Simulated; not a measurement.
# C on the 1x1 (101) surface of anatase TiO2 (cut with top plane O), one in a 2x1 cell, started at the site 'bridge O-O (span 2.8 Å)'

Host crystal: anatase TiO2, with a band gap (PBE, scalar-relativistic without spin-orbit coupling).

Level of theory: PBE (plane waves to 420 eV, PAW).

Slab: 37 atoms, 9.4 Å thick at the start under the adsorbate (thin: gaps and levels are the slab's own); k 3x4x1, smearing 0.01 eV, dipole-corrected; 14 atoms held, the rest relaxed; no symmetry held; spin-polarised, no spin-orbit, no U, no dispersion correction. The starting moment vanished. At the end it is bonded to O + Ti. In PBE it is, or lies within 0.03 eV of, the lowest of the starts that converged.

* **energy of the end state, in which the adsorbate paired with a surface O atom, against an atom of graphite**: 3.67 eV
* **gap of the slab on its k-mesh**: 0.11 eV
* **highest filled level below the top vacuum level**: 5.46 eV
* **change of the step from the bottom to the top vacuum level, against the clean slab**: 0.31 eV
* **energy released by relaxation**: 3.35 eV
* **height of the binding atom over the mean of the host atoms within 0.3 Å of the top one**: 0.775 Å
* **magnetic moment of the cell**: 0.00 μB
* **largest move of a host atom**: 0.36 Å
* **note**: in the relaxation the adsorbate left its starting site by 1.0 Å
* **cost**: about 2.5 core-hours (a rough figure)

A negative adsorption energy means that the adsorbate is more stable on the surface than in its reference.
